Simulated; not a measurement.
Defect: interstitial F in rock-salt CaO, charge state -1. Computed with PBE, PAW (plane waves to 420 eV).

64-site cell at the relaxed PBE lattice, the Γ point alone, smearing 0.01 eV, spin-restricted, no finite-size correction. Static, classical nuclei. The charge state is imposed; whether it is stable for some Fermi level was not computed. Sites that were not tried may lie lower.

Barriers: single points on a 2×2×2 k-point mesh shifted by half a step at the bands' geometries (they differ from the bands' own by up to 0.08 eV, and are uncertain by about as much).

The step: several atoms move together, F the farthest. Atoms about the jump, Cartesian Å from the middle of the jump, before and after:

```
atom     x0     y0     z0     x1     y1     z1
----  -----  -----  -----  -----  -----  -----
F1     0.00   0.00   1.21   0.00   0.00  -1.21
Ca2   -1.24  -1.23  -0.03  -1.24  -1.24   0.03
Ca3    1.24   1.24  -0.03   1.23   1.24   0.03
O4    -1.41   1.41  -0.20  -1.41   1.41   0.20
O5     1.41  -1.41  -0.20   1.41  -1.41   0.20
Ca6   -1.23   1.23  -2.43  -1.24   1.24  -2.44
Ca7    1.22  -1.22  -2.43   1.24  -1.23  -2.45
Ca8   -1.24   1.24   2.44  -1.23   1.23   2.43
Ca9    1.23  -1.24   2.45   1.22  -1.22   2.43
O10    1.21   1.22  -2.40   1.41   1.41  -2.62
O11   -1.22  -1.21  -2.40  -1.41  -1.40  -2.62
O12   -1.41  -1.41   2.62  -1.22  -1.21   2.40
O13    1.40   1.41   2.62   1.21   1.22   2.40
```

Task: Where do these atoms stand at the saddle point, and how high is it?

Result: 
| atom | x | y | z |
|---|---|---|---|
| F1 | 0.00 | 0.01 | 0.00 |
| Ca2 | -1.44 | -1.43 | -0.01 |
| Ca3 | 1.44 | 1.44 | 0.00 |
| O4 | -1.64 | 1.65 | 0.00 |
| O5 | 1.64 | -1.63 | 0.00 |
| Ca6 | -1.20 | 1.20 | -2.23 |
| Ca7 | 1.19 | -1.18 | -2.23 |
| Ca8 | -1.20 | 1.20 | 2.23 |
| Ca9 | 1.19 | -1.19 | 2.23 |
| O10 | 1.24 | 1.25 | -2.42 |
| O11 | -1.24 | -1.23 | -2.42 |
| O12 | -1.24 | -1.23 | 2.41 |
| O13 | 1.24 | 1.25 | 2.41 |
It lies 1.18 eV above the start and 1.18 eV above the end. The check of the saddle point's order was inconclusive, and it lies on a symmetry element of the cell, where a band can be held.
